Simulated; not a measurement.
Defect calculation: C on the As site + 1 H in zinc-blende GaAs

Calculation: PBE, PAW (plane waves to 420 eV). Cell and caveats: 64-site cell; 2×2×2 shifted k-points; start: the As site; H antibonding at the dopant; the functional leaves the host a gap of only 0.16 eV; energies good to tenths of an eV.

Neighbours after relaxation, in Å: of the C atom: H 1.12, Ga 2.05, Ga 2.05, Ga 2.05, Ga 3.38; of the H atom: C 1.12, Ga 2.27, Ga 2.56, Ga 2.56, Ga 2.56.

The name describes the start; the neighbours show where the atoms ended.

```json
[
 {"charge": "0", "moment (μB)": "not spin-polarised", "largest move off a lattice site (Å)": "0.55"}
]
```

No other site or start that was run ended lower by more than 0.1 eV.
